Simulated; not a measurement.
Base system: Bi2Se3 in the Bi2Te3 type structure (space group R-3m, No. 166; a = 4.144 Å, c = 28.448 Å (hexagonal axes)).

Levels (PAW): PBE-D3(BJ) (420 eV, without spin-orbit coupling); r2SCAN (500 eV, no SOC); HSE06 (420 eV, without spin-orbit coupling).

One geometry, relaxed with PBE-D3(BJ), under each level:

```json
[
 {"level": "PBE-D3(BJ)", "band gap": "0.16 eV", "lowest conduction level above the VBM at special points": "Γ 0.16 eV; T 0.68 eV; L 0.78 eV; F 1.29 eV"},
 {"level": "r2SCAN", "band gap": "0.43 eV", "lowest conduction level above the VBM at special points": "Γ 0.43 eV; T 0.86 eV; L 1.02 eV; F 1.51 eV"},
 {"level": "HSE06", "band gap": "0.58 eV", "lowest conduction level above the VBM at special points": "Γ 0.58 eV; T 1.05 eV; L 1.22 eV"}
]
```

Single points use the geometry relaxed with PBE-D3(BJ). Spin-orbit coupling, left out here, inverts the band edges of Bi2Se3 at Γ and makes it a topological insulator, so these gaps compare the functionals with each other and are not to be set against the measured gap. Stability against distortions was not tested.
